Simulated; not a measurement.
# InSb under a change: strain (xx, yy, zz, yz, xz, xy) = (−0.45, −2.77, +0.09, −0.80, −1.71, −0.70) %

The reference is InSb in the rock salt structure (space group Fm-3m, No. 225; a = 6.088 Å), a hypothetical metallic phase at zero pressure; the stable form of InSb is zinc blende, a semiconductor. Axes: x, y, z lie along the cube axes.

The change: strain (xx, yy, zz, yz, xz, xy) = (−0.45, −2.77, +0.09, −0.80, −1.71, −0.70) %, atoms relaxed at fixed cell.

The values are results of Kohn–Sham DFT with the r2SCAN functional, run with PAW and 500 eV plane waves, no SOC, not measurements. Settings: 13×13×13 k-points, 0.05 eV Fermi–Dirac smearing.

The volume per atom shrinks by 0.89 Å³ to 27.31 Å³ and the space group goes from Fm-3m (No. 225) to P-1 (No. 2). The shortest interatomic distance shrinks by 0.159 bohr (5.752 bohr → 5.593 bohr) and the energy increases by 11 meV/atom. The pressure goes from zero to 2.0 GPa and the band gap remains zero. The stress (xx, yy, zz, yz, xz, xy; compression positive) comes out as (1.3, 4.0, 0.7, 0.2, 0.2, 0.2) GPa (rough).

Values marked rough: for a metal this mesh leaves anisotropic stresses uncertain by several tenths of a GPa. No symmetry-breaking start was tried, so stability is untested.
